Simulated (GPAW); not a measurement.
Input and output of a self-consistent single point for ZrSiS (P4/nmm, 6 atoms in the cell) (GPAW)

Computed with PBEsol, GPAW PAW datasets PBEsol (made by gpaw-setup) (plane waves; GPAW).

This input was run:

```python
from ase import Atoms
from ase.units import GPa
from gpaw import GPAW

atoms = Atoms(['Zr', 'Zr', 'Si', 'Si', 'S', 'S'],
              cell=[[3.554250, 0.000000, 0.000000],
                    [0.000000, 3.554250, 0.000000],
                    [0.000000, 0.000000, 8.117590]],
              positions=[[0.000000, 1.777125, 5.932578],
                         [1.777125, 0.000000, 2.185012],
                         [0.000000, 0.000000, 0.000000],
                         [1.777125, 1.777125, 0.000000],
                         [1.777125, 0.000000, 5.053524],
                         [0.000000, 1.777125, 3.064066]],
              pbc=True)

calc = GPAW(mode={'name': 'pw', 'ecut': 550},
            xc='PBEsol',
            kpts={'size': (6, 6, 3), 'gamma': True},
            occupations={'name': 'fermi-dirac', 'width': 0.1},
            nbands=-14,
            convergence={'density': 1e-05, 'energy': 1e-05},
            symmetry={'symmorphic': False, 'tolerance': 0.0005},
            maxiter=100,
            txt='-')

atoms.calc = calc

energy = atoms.get_potential_energy()
print('Energy (eV):', round(energy, 6))
forces = atoms.get_forces()
print('Forces (eV/Ang):')
print(forces.round(5))
stress = atoms.get_stress()
print('Stress (GPa, Voigt):', (stress / GPa).round(4))
```

Output, abridged:

```
Input parameters:
  convergence: {density: 1e-05,
                energy: 1e-05}
  kpts: {gamma: True,
         size: (6, 6, 3)}
  maxiter: 100
  mode: {ecut: 550,
         name: pw}
  nbands: -14
  occupations: {name: fermi-dirac,
                width: 0.1}
  symmetry: {symmorphic: False,
             tolerance: 0.0005}
  xc: PBEsol

species:
  Zr:
    name: Zirconium
    Z: 40.0
    valence: 12
    core: 28
    charge: 0.0
    file: Zr.PBEsol.gz

    # Using partial waves for Zr as LCAO basis

  Si:
    name: Silicon
    Z: 14.0
    valence: 4
    core: 10
    charge: 0.0
    file: Si.PBEsol.gz

    # Using partial waves for Si as LCAO basis

  S:
    name: Sulfur
    Z: 16.0
    valence: 6
    core: 10
    charge: 0.0
    file: S.PBEsol.gz

    # Using partial waves for S as LCAO basis

Reference energy: -233099.493841  # eV

Spin-paired calculation

Convergence criteria:
 Maximum [total energy] change in last 3 cyles: 1e-05 eV / valence electron
 Maximum integral of absolute [dens]ity change: 1e-05 electrons / valence electron
 Maximum integral of absolute [eigenst]ate change: 4e-08 eV^2 / valence electron
 Maximum number of scf [iter]ations: 100

Symmetries present (total): 16
Symmetries with fractional translations: 8
108 k-points: 6 x 6 x 3 Monkhorst-Pack grid + [1/12,1/12,0.000000]
20 k-points in the irreducible part of the Brillouin zone
       k-points in crystal coordinates                weights
   0:     0.00000000    0.00000000    0.00000000          1/108
   1:     0.00000000    0.00000000    0.33333333          2/108
   2:     0.16666667    0.00000000    0.00000000          4/108
   [... 7 lines left out ...]
          ...
  19:     0.50000000    0.50000000    0.33333333          2/108

Wave functions: Plane wave expansion
  Cutoff energy: 550.000 eV
  Number of coefficients (min, max): 2986, 3068
  Pulay-stress correction: 0.000000 eV/Ang^3 (de/decut=0.000000)

Occupation numbers: Fermi-Dirac:
  width: 0.1000  # eV

Eigensolver

Densities:
  Coarse grid: 20*20*45 grid
  Fine grid: 40*40*90 grid
  Total Charge: 0.000000

Density mixing:
  Method: separate
  Backend: pulay
  Linear mixing parameter: 0.05
  old densities: 5
  Damping of long wavelength oscillations: 50

Hamiltonian:
  XC and Coulomb potentials evaluated on a 40*40*90 grid
  External potential:
    NoExternalPotential

XC parameters: PBEsol with 2 nearest neighbor stencil

Number of atoms: 6
Number of atomic orbitals: 42
Number of bands in calculation: 36
Number of valence electrons: 44
Bands to converge: occupied

Density initialized from atomic densities
  36 bands from LCAO basis set

Atomic positions and initial magnetic moments

Positions:
   0 Zr     0.000000    1.777125    5.932578    ( 0.0000,  0.0000,  0.0000)
   1 Zr     1.777125    0.000000    2.185012    ( 0.0000,  0.0000,  0.0000)
   2 Si     0.000000    0.000000    0.000000    ( 0.0000,  0.0000,  0.0000)
   3 Si     1.777125    1.777125    0.000000    ( 0.0000,  0.0000,  0.0000)
   4 S      1.777125    0.000000    5.053524    ( 0.0000,  0.0000,  0.0000)
   5 S      0.000000    1.777125    3.064066    ( 0.0000,  0.0000,  0.0000)

Unit cell:
           periodic     x           y           z      points  spacing
  1. axis:    yes    3.554250    0.000000    0.000000    20     0.1777
  2. axis:    yes    0.000000    3.554250    0.000000    20     0.1777
  3. axis:    yes    0.000000    0.000000    8.117590    45     0.1804

  Lengths:   3.554250   3.554250   8.117590
  Angles:   90.000000  90.000000  90.000000

Effective grid spacing dv^(1/3) = 0.1786

     iter     time        total  log10-change:
                         energy   eigst   dens
iter:   1 --:--:--   -44.806153
iter:   2 --:--:--   -44.620438   -0.95  -1.18
iter:   3 --:--:--   -44.224151   -1.53  -1.21
iter:   4 --:--:--   -44.174528   -2.40  -1.35
iter:   5 --:--:--   -44.187243   -2.01  -1.43
iter:   6 --:--:--   -44.152682   -2.60  -1.79
iter:   7 --:--:--   -44.153498   -3.75  -2.25
iter:   8 --:--:--   -44.150611   -3.56  -2.35
iter:   9 --:--:--   -44.149626   -3.81  -2.66
iter:  10 --:--:--   -44.149497   -4.91  -2.95
iter:  11 --:--:--   -44.149260c  -4.29  -3.01
iter:  12 --:--:--   -44.149293c  -4.57  -3.12
iter:  13 --:--:--   -44.149185c  -5.69  -3.38
iter:  14 --:--:--   -44.149177c  -6.19  -3.78
iter:  15 --:--:--   -44.149183c  -7.12  -3.87
iter:  16 --:--:--   -44.149176c  -7.09  -3.99
iter:  17 --:--:--   -44.149174c  -7.44c -4.11
iter:  18 --:--:--   -44.149171c  -7.38  -4.15
iter:  19 --:--:--   -44.149169c  -7.98c -4.17
iter:  20 --:--:--   -44.149166c  -7.90c -4.19
iter:  21 --:--:--   -44.149166c  -8.06c -4.30
iter:  22 --:--:--   -44.149169c  -7.75c -4.35
iter:  23 --:--:--   -44.149168c  -8.97c -4.92
iter:  24 --:--:--   -44.149168c  -9.70c -5.14c

Converged after 24 iterations.

Dipole moment: (-0.000000, -0.000000, -0.000000) |e|*Ang

Energy contributions relative to reference atoms: (reference = -233099.493841)

Kinetic:        +27.178913
Potential:      -27.881040
External:        +0.000000
XC:             -44.198973
Entropy (-ST):   -0.029214
Local:           +0.766539
SIC:             +0.000000
--------------------------
Free energy:    -44.163775
Extrapolated:   -44.149168

Showing only first 2 kpts
 Kpt  Band  Eigenvalues  Occupancy
  0    20      7.63095    2.00000
  0    21      8.54616    1.99999
  0    22     10.00668    0.12935
  0    23     10.52573    0.00077

  1    20      7.68901    2.00000
  1    21      7.68901    2.00000
  1    22     10.49482    0.00105
  1    23     10.83289    0.00004

Fermi level: 9.73953

Gap: 0.200 eV
Transition (v -> c):
  (s=0, k=5, n=21, [0.17, 0.17, 0.33]) -> (s=0, k=5, n=22, [0.17, 0.17, 0.33])
No difference between direct/indirect transitions
Energy (eV): -44.149168

Forces in eV/Ang:
  0 Zr    0.00000    0.00000   -0.08767
  1 Zr    0.00000    0.00000    0.08767
  2 Si    0.00000    0.00000    0.00000
  3 Si    0.00000    0.00000    0.00000
  4 S    -0.00000    0.00000   -0.00363
  5 S    -0.00000    0.00000    0.00363

Stress tensor:
     0.026469     0.000000     0.000000
     0.000000     0.026469     0.000000
     0.000000     0.000000     0.025437
Stress (GPa, Voigt): [4.2407 4.2407 4.0754 0.     0.     0.    ]
```

The run converged in 24 iterations. GPAW prints stress with tension positive.

The starting cell comes from a database of computed structures (which also holds hypothetical and non-ambient phases and stackings), without a prior relaxation at this level. With a pressure of about -4 GPa the cell is away from its equilibrium volume at this level. The log's line on a gap gives a spacing of levels on this mesh, which the program prints for metals too.

Cost on one core of a shared machine: roughly 40 s.
